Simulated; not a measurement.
A 192-atom cell of H on the N site in wurtzite AlN, charge 0, off equilibrium (a step of a relaxation). Level of theory: PBE, PAW (plane waves to 420 eV). Γ-point k-points, no spin polarisation. The relaxation began from the geometry relaxed at the charge before, with small random moves. Other starts of this defect can end lower.

```
192
Lattice="12.521 0.000 0.000 0.000 10.844 0.000 0.000 0.000 15.054" Properties=species:S:1:pos:R:3 pbc="T T T"
Al     0.012     1.813     4.991
Al     0.072     3.723     2.563
Al     1.689     0.910     2.561
Al     1.576     4.529     5.027
H      0.845     2.301     2.504
N     -0.003     3.643     4.457
N      1.589     0.884     4.454
N      1.593     4.585     1.890
Al    -0.004     1.805    10.020
Al    -0.001     3.612     7.511
Al     1.564     0.899     7.510
Al     1.559     4.514    10.027
N     -0.001     1.804     6.908
N     -0.002     3.610     9.424
N      1.560     0.902     9.426
N      1.571     4.520     6.935
Al    -0.139     1.726    15.074
Al    -0.007     3.593    12.547
Al     1.540     0.906    12.538
Al     1.560     4.515    15.039
N     -0.018     1.796    11.927
N     -0.005     3.575    14.473
N      1.521     0.917    14.470
N      1.554     4.509    11.944
Al     0.000     7.231     5.005
Al    -0.020     9.057     2.490
Al     1.578     6.367     2.499
Al     1.567     9.925     5.019
N      0.003     7.244     1.905
N      0.003     9.036     4.408
N      1.570     6.332     4.415
N      1.561     9.975     1.919
Al    -0.005     7.226    10.027
Al    -0.003     9.034     7.506
Al     1.565     6.329     7.523
Al     1.560     9.938    10.021
N     -0.001     7.225     6.920
N     -0.002     9.031     9.421
N      1.562     6.324     9.437
N      1.567     9.933     6.931
Al    -0.005     7.225    15.041
Al    -0.009     9.032    12.528
Al     1.558     6.321    12.533
Al     1.539     9.955    15.050
N     -0.007     7.222    11.941
N     -0.008     9.031    14.443
N      1.557     6.323    14.443
N      1.555     9.941    11.939
Al     3.147     1.812     5.027
Al     3.122     3.610     2.501
Al     4.727     0.899     2.496
Al     4.700     4.518     5.004
N      3.191     1.806     1.885
N      3.130     3.615     4.416
N      4.703     0.904     4.413
N      4.697     4.518     1.906
Al     3.123     1.804    10.026
Al     3.135     3.616     7.527
Al     4.699     0.902     7.520
Al     4.695     4.516    10.027
N      3.135     1.809     6.934
N      3.128     3.613     9.439
N      4.691     0.900     9.433
N      4.696     4.517     6.921
Al     3.110     1.804    15.033
Al     3.124     3.611    12.535
Al     4.685     0.898    12.529
Al     4.689     4.515    15.046
N      3.115     1.801    11.944
N      3.125     3.614    14.447
N      4.678     0.900    14.440
N      4.689     4.515    11.941
Al     3.136     7.231     5.012
Al     3.135     9.045     2.501
Al     4.695     6.323     2.495
Al     4.698     9.939     5.008
N      3.137     7.250     1.900
N      3.134     9.035     4.415
N      4.696     6.326     4.412
N      4.697     9.940     1.903
Al     3.128     7.228    10.030
Al     3.131     9.034     7.521
Al     4.696     6.324     7.518
Al     4.692     9.936    10.025
N      3.131     7.228     6.925
N      3.127     9.034     9.434
N      4.692     6.323     9.432
N      4.695     9.938     6.923
Al     3.121     7.233    15.038
Al     3.119     9.036    12.538
Al     4.690     6.321    12.535
Al     4.684     9.940    15.040
N      3.124     7.227    11.943
N      3.111     9.044    14.454
N      4.687     6.325    14.450
N      4.687     9.934    11.940
Al     6.270     1.808     5.007
Al     6.265     3.612     2.492
Al     7.816     0.891     2.493
Al     7.829     4.514     4.999
N      6.266     1.806     1.896
N      6.263     3.612     4.410
N      7.830     0.899     4.408
N      7.834     4.508     1.901
Al     6.256     1.804    10.021
Al     6.262     3.614     7.513
Al     7.827     0.901     7.500
Al     7.823     4.514    10.021
N      6.261     1.806     6.919
N      6.257     3.612     9.427
N      7.819     0.899     9.414
N      7.825     4.515     6.916
Al     6.244     1.801    15.034
Al     6.256     3.608    12.532
Al     7.814     0.896    12.522
Al     7.822     4.508    15.042
N      6.248     1.803    11.933
N      6.253     3.611    14.447
N      7.796     0.893    14.433
N      7.819     4.512    11.935
Al     6.262     7.226     5.004
Al     6.257     9.025     2.494
Al     7.824     6.309     2.494
Al     7.827     9.936     5.000
N      6.261     7.220     1.901
N      6.260     9.034     4.410
N      7.826     6.323     4.411
N      7.813     9.928     1.894
Al     6.258     7.226    10.023
Al     6.260     9.033     7.512
Al     7.825     6.323     7.511
Al     7.822     9.936    10.012
N      6.260     7.226     6.920
N      6.256     9.033     9.427
N      7.822     6.322     9.427
N      7.823     9.936     6.915
Al     6.254     7.224    15.040
Al     6.253     9.031    12.531
Al     7.819     6.317    12.531
Al     7.815     9.931    15.033
N      6.255     7.224    11.938
N      6.247     9.030    14.444
N      7.816     6.313    14.445
N      7.817     9.933    11.928
Al     9.412     1.800     4.971
Al     9.406     3.594     2.493
Al    10.969     0.909     2.326
Al    10.946     4.528     5.019
N      9.340     1.798     1.881
N      9.394     3.614     4.408
N     10.988     0.917     4.321
N     10.982     4.501     1.921
Al     9.379     1.806    10.003
Al     9.390     3.611     7.505
Al    10.957     0.902     7.508
Al    10.954     4.512    10.021
N      9.398     1.802     6.898
N      9.387     3.613     9.419
N     10.950     0.899     9.422
N     10.952     4.520     6.928
Al     9.362     1.792    15.023
Al     9.386     3.606    12.528
Al    10.925     0.884    12.473
Al    10.959     4.492    15.052
N      9.366     1.808    11.909
N      9.387     3.607    14.444
N     10.861     0.848    14.348
N     10.954     4.507    11.939
Al     9.391     7.231     5.004
Al     9.371     9.018     2.491
Al    10.960     6.332     2.498
Al    10.961     9.957     4.970
N      9.387     7.206     1.899
N      9.389     9.036     4.406
N     10.955     6.329     4.411
N     10.918     9.886     1.872
Al     9.387     7.224    10.021
Al     9.390     9.035     7.500
Al    10.955     6.325     7.519
Al    10.951     9.926    10.006
N      9.391     7.226     6.917
N      9.385     9.030     9.415
N     10.954     6.321     9.431
N     10.956     9.944     6.898
Al     9.383     7.212    15.037
Al     9.381     9.024    12.522
Al    10.950     6.313    12.536
Al    10.929     9.921    15.018
N      9.385     7.215    11.934
N      9.369     9.008    14.432
N     10.955     6.305    14.456
N     10.946     9.914    11.910
```

Which atoms (counted from 1) feel the largest forces, and how much energy is released by the end of this relaxation?


```json
[
 {"atom": "H5", "Fx": "0.37", "Fy": "0.19", "Fz": "0.30", "size (eV/Å)": "0.51"},
 {"atom": "N167", "Fx": "0.10", "Fy": "0.07", "Fz": "0.26", "size (eV/Å)": "0.28"},
 {"atom": "Al147", "Fx": "-0.04", "Fy": "-0.14", "Fz": "0.21", "size (eV/Å)": "0.25"},
 {"atom": "N176", "Fx": "0.07", "Fy": "0.22", "Fz": "-0.01", "size (eV/Å)": "0.23"},
 {"atom": "Al188", "Fx": "-0.05", "Fy": "-0.20", "Fz": "-0.10", "size (eV/Å)": "0.22"}
]
```
Relaxation lowers the energy by 0.25 eV.
